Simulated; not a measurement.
The structure below was relaxed with Kohn–Sham DFT with the PBEsol-D3(BJ) functional, run with PAW and 420 eV plane waves, no spin-orbit coupling, earlier PAW set.

Space group Pm-3m (No. 221); a = b = c = 2.462 Å, α = β = γ = 90.00°

```
atom  site  symmetry       x       y       z
----  ----  --------  ------  ------  ------
Ru      1b      m-3m  0.5000  0.5000  0.5000
```

Question: Write out a cell with all atoms.

Answer: 
```cif
data_Ru
_chemical_formula_sum 'Ru1'
_space_group_name_H-M_alt 'P 1'
_space_group_IT_number 1
_cell_length_a 2.46172
_cell_length_b 2.46172
_cell_length_c 2.46172
_cell_angle_alpha 90.000
_cell_angle_beta 90.000
_cell_angle_gamma 90.000
loop_
_space_group_symop_operation_xyz
  'x, y, z'
loop_
_atom_site_label
_atom_site_type_symbol
_atom_site_fract_x
_atom_site_fract_y
_atom_site_fract_z
_atom_site_occupancy
Ru1 Ru 0.50000 0.50000 0.50000 1
```
This is the conventional cell.

Stability against distortions was not tested. All final runs are without spin polarisation. The cell was made from Sb by this change: Sb → Ru; the result is a hypothetical phase, not in the database extracts checked. The D3 term's C6 switches between coordination references near this geometry, which can add small steps to energies.
